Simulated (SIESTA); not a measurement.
# SIESTA run on a (100) slab of CoSi (cut from a parent of space group no. 198; 16 atoms in the cell): self-consistent single point

Method of the run: SIESTA with GGA revPBE, numerical atomic orbitals DZP, PseudoDojo PBE standard norm-conserving potentials (rewritten from UPF to PSML).

The input file:

```
# files in the folder: Co.psml Si.psml (PseudoDojo PBE standard)
SystemName  CoSi
SystemLabel cosi

NumberOfAtoms                16
NumberOfSpecies              2
%block ChemicalSpeciesLabel
  1 27 Co
  2 14 Si
%endblock ChemicalSpeciesLabel
LatticeConstant              1.0 Bohr
%block LatticeVectors
     8.093218891    0.000000000    0.000000000
     0.000000000    8.093218891    0.000000000
     0.000000000    0.000000000   40.605112158
%endblock LatticeVectors
AtomicCoordinatesFormat      Bohr
%block AtomicCoordinatesAndAtomicSpecies
     5.227410082    2.865808809   19.094188546  1
     2.865808809    6.912418255   17.369608223  1
     6.912418255    5.227410082   14.952629527  1
     1.180800636    1.180800636   13.228089808  1
     5.227410082    2.865808809   27.377022350  1
     2.865808809    6.912418255   25.652482631  1
     6.912418255    5.227410082   23.235503935  1
     1.180800636    1.180800636   21.511126637  1
     2.779696960    5.313521931   13.316324717  2
     5.313521931    1.266912485   14.864597643  2
     1.266912485    2.779696960   17.457680711  2
     6.826306406    6.826306406   19.005913032  2
     2.779696960    5.313521931   21.599199125  2
     5.313521931    1.266912485   23.147431447  2
     1.266912485    2.779696960   25.740717540  2
     6.826306406    6.826306406   27.288787441  2
%endblock AtomicCoordinatesAndAtomicSpecies

XC.functional                GGA
XC.authors                   revPBE
PAO.BasisSize                DZP
PAO.EnergyShift              0.01 Ry
MeshCutoff                   400 Ry
%block kgrid.MonkhorstPack
    8   0   0  0.0
    0   8   0  0.0
    0   0   1  0.0
%endblock kgrid.MonkhorstPack
OccupationFunction           MP
OccupationMPOrder            0
ElectronicTemperature        1578.21 K

MaxSCFIterations             150
SCF.Mixer.Method             Broyden
SCF.Mixer.Weight             0.1
SCF.Mixer.History            6
SCF.DM.Tolerance             1.0E-05
Diag.ParallelOverK           true
WriteForces                  true
```

Log, with long lists cut:

```
reinit: Reading from file input.fdf

reinit: System Name: CoSi
reinit: System Label: cosi

coor:   Atomic-coordinates input format  =     Cartesian coordinates
coor:                                            (in Bohr units)

siesta: Atomic coordinates (Bohr) and species
siesta:      5.22741   2.86581  19.09419  1        1
siesta:      2.86581   6.91242  17.36961  1        2
siesta:      6.91242   5.22741  14.95263  1        3
siesta:      1.18080   1.18080  13.22809  1        4
siesta:      5.22741   2.86581  27.37702  1        5
siesta:      2.86581   6.91242  25.65248  1        6
siesta:      6.91242   5.22741  23.23550  1        7
siesta:      1.18080   1.18080  21.51113  1        8
siesta:      2.77970   5.31352  13.31632  2        9
siesta:      5.31352   1.26691  14.86460  2       10
siesta:      1.26691   2.77970  17.45768  2       11
siesta:      6.82631   6.82631  19.00591  2       12
siesta:      2.77970   5.31352  21.59920  2       13
siesta:      5.31352   1.26691  23.14743  2       14
siesta:      1.26691   2.77970  25.74072  2       15
siesta:      6.82631   6.82631  27.28879  2       16

siesta: System type = slab

initatomlists: Number of atoms, orbitals, and projectors:     16   256   288

siesta: ******************** Simulation parameters ****************************
redata: Spin configuration                          = none
redata: Time-Reversal Symmetry                      = T
redata: Number of Atomic Species                    =        2
redata: Mesh Cutoff                                 =   400.0000 Ry
redata: Net charge of the system                    =     0.0000 |e|
redata: Min. number of SCF Iter                     =        0
redata: Max. number of SCF Iter                     =      150
redata: SCF convergence failure will abort job
redata: SCF mix quantity                            = Hamiltonian
redata: Mix DM or H after convergence               =   F
   [... lines left out ...]
diag: Used triangular part                          = Lower
diag: Absolute tolerance                            =  0.100E-15
diag: Orthogonalization factor                      =  0.100E-05
diag: Memory factor                                 =  1.0000

superc: Internal auxiliary supercell:     5 x     5 x     1  =      25
superc: Number of atoms, orbitals, and projectors:    400   6400   7200

                        Single-point calculation

superc: Internal auxiliary supercell:     5 x     5 x     1  =      25
superc: Number of atoms, orbitals, and projectors:    400   6400   7200

outcell: Unit cell vectors (Ang):
        4.282747    0.000000    0.000000
        0.000000    4.282747    0.000000
        0.000000    0.000000   21.487300

outcell: Cell vector modules (Ang)   :    4.282747    4.282747   21.487300
outcell: Cell angles (23,13,12) (deg):     90.0000     90.0000     90.0000
outcell: Cell volume (Ang**3)        :    394.1184
new_DM -- step:     1
Initializing Density Matrix...

Attempting to read DM from file... Failed...
DM filled with atomic data:

InitMesh: MESH = 54 x 54 x 270 = 787320
InitMesh: Mesh cutoff (required, used) =   400.000   436.381 Ry

stepf: Methfessel-Paxton step function
       Using Hermite-Gauss polynomials of order  0
        iscf     Eharris(eV)        E_KS(eV)     FreeEng(eV)     dDmax    Ef(eV) dHmax(eV)
   scf:    1   -33816.902526   -34126.825802   -34126.986823  1.357417 -2.473011 38.053251
   scf:    2   -34107.890211   -34181.789444   -34181.858482  0.411765 -4.240076 25.852095
   scf:    3   -34168.726993   -34221.647716   -34221.749587  0.437577 -4.187546 17.631131
   scf:    4   -34222.575196   -34233.650738   -34233.710168  0.192256 -4.474030  6.742466
   scf:    5   -34237.339830   -34236.189187   -34236.253832  0.048777 -4.387836  3.364036
   scf:    6   -34237.059763   -34236.878420   -34236.949376  0.037046 -4.285997  1.006259
   [... 29 lines left out ...]
   scf:   36   -34237.105031   -34237.105031   -34237.178839  0.000017 -4.220833  0.000872
   scf:   37   -34237.105034   -34237.105033   -34237.178839  0.000015 -4.220878  0.000884
   scf:   38   -34237.105032   -34237.105032   -34237.178839  0.000019 -4.220889  0.001326
   scf:   39   -34237.105035   -34237.105034   -34237.178839  0.000012 -4.220922  0.000547
   scf:   40   -34237.105033   -34237.105033   -34237.178839  0.000008 -4.220940  0.000423
SCF Convergence by DM+H criterion
max |DM_out - DM_in|         :     0.0000078938
max |H_out - H_in|      (eV) :     0.0004227100
SCF cycle converged after 40 iterations

Using DM_out to compute the final energy and forces

siesta: E_KS(eV) =           -34237.1050

siesta: E_KS - E_eggbox =    -34237.1050

siesta: Atomic forces (eV/Ang):
     1    0.030466   -0.125907   -0.111374
     2   -0.161941   -0.182819    0.532454
     3   -0.519503    0.200087   -0.052418
     4    0.461891    0.367094    0.414730
     5    0.461945   -0.367042   -0.414475
     6   -0.519432   -0.200195    0.052696
     7   -0.161661    0.182783   -0.531979
     8    0.030686    0.126170    0.110140
     9    0.140221   -0.667511   -0.809482
    10    0.062716    0.145645   -1.363970
    11   -0.097585    0.076105   -0.465597
    12    0.086021    0.003182   -0.181589
    13    0.085659   -0.003057    0.182011
    14   -0.097636   -0.076230    0.466313
    15    0.062432   -0.145486    1.363237
    16    0.140163    0.667504    0.809435
   Tot    0.004441    0.000325    0.000133
   Max    1.363970
   Res    0.432167    sqrt( Sum f_i^2 / 3N )
   Max    1.363970    constrained

Stress tensor Voigt[x,y,z,yz,xz,xy] (kbar):      -54.88      -56.20      -45.53       -2.79        0.00       -0.00
(Free)E + p*V (eV/cell)   -34224.3377
Target enthalpy (eV/cell)   -34237.1788

siesta: Program's energy decomposition (eV):
siesta: Ebs     =     -5400.833742
siesta: Eions   =     42393.835795
siesta: Ena     =      3183.168176
siesta: Ekin    =     15225.580902
siesta: Enl     =     -4016.935235
siesta: Eso     =         0.000000
siesta: Edftu   =         0.000000
siesta: DEna    =       238.577225
siesta: DUscf   =         5.884324
siesta: DUext   =         0.000000
siesta: Ex      =     -6149.929947
siesta: Ec      =      -329.614682
siesta: Exc     =     -6479.544629
siesta: Eharris =    -34237.105033
siesta: Etot    =    -34237.105033
siesta: FreeEng =    -34237.178839

siesta: Atomic forces (eV/Ang):
siesta:      1    0.030466   -0.125907   -0.111374
siesta:      2   -0.161941   -0.182819    0.532454
siesta:      3   -0.519503    0.200087   -0.052418
siesta:      4    0.461891    0.367094    0.414730
siesta:      5    0.461945   -0.367042   -0.414475
siesta:      6   -0.519432   -0.200195    0.052696
siesta:      7   -0.161661    0.182783   -0.531979
siesta:      8    0.030686    0.126170    0.110140
siesta:      9    0.140221   -0.667511   -0.809482
siesta:     10    0.062716    0.145645   -1.363970
siesta:     11   -0.097585    0.076105   -0.465597
siesta:     12    0.086021    0.003182   -0.181589
siesta:     13    0.085659   -0.003057    0.182011
siesta:     14   -0.097636   -0.076230    0.466313
siesta:     15    0.062432   -0.145486    1.363237
siesta:     16    0.140163    0.667504    0.809435
siesta: ----------------------------------------
siesta:    Tot    0.004441    0.000325    0.000133

siesta: Stress tensor (static) (eV/Ang**3):
siesta:    -0.034251   -0.000000    0.000001
siesta:    -0.000000   -0.035079   -0.001741
siesta:     0.000001   -0.001741   -0.028416

siesta: Cell volume =        394.118378 Ang**3

siesta: Pressure (static):
siesta:                Solid            Molecule  Units
siesta:           0.00035486          0.00026246  Ry/Bohr**3
siesta:           0.03258186          0.02409772  eV/Ang**3
siesta:          52.20188981         38.60880280  kBar

siesta: Electric dipole (a.u.)  =    0.000000    0.000000    0.000017
siesta: Electric dipole (Debye) =    0.000000    0.000000    0.000042
```

The run converged in 40 iterations.

The starting cell comes from a database of computed structures (which also holds hypothetical and non-ambient phases and stackings), without a prior relaxation at this level. The slab is cut from that crystal, and its faces are unrelaxed. Its lattice was rescaled in the plane by a random factor within 2.5 % of one. Spin polarisation is off. Values carry the incompleteness of an atom-centred basis. Forces in this geometry exceed 1 eV/Å.

Cost on one core of a shared machine: roughly 4 min.
